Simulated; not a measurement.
Data:

```yaml
crystal:
  lattice:
    - [0.08190, 3.00523, 3.00523]
    - [3.00523, 0.08190, 3.00523]
    - [3.00523, 3.00523, 0.08190]
  atoms:
    - { symbol: Ge, position: [0.00000, 0.00000, 0.00000] }
    - { symbol: Te, position: [0.50000, 0.50000, 0.50000] }
```

These are PBEsol with spin-orbit coupling, rigid bands (plane waves, PAW) values and carry that method's errors. Condition of this run: uniaxial stress along [111] of -2 GPa (compression positive) (the target of the relaxation). Geometry: cell and atoms relaxed with PBEsol, then loaded as said. The atoms sit at the centrosymmetric sites of the distorted rocksalt structure, without the polar shift of GeTe's ferroelectric ground state, which opens a gap.

Is this a good metal at this level?

No. No gap is resolved, and few carriers conduct, as in a semimetal or a zero-gap semiconductor. N(E_F) = 0.089 states/eV a cell at 300 K and the Drude plasma energy along a Cartesian axis is 1.21 eV, several times under that of a simple or noble metal.
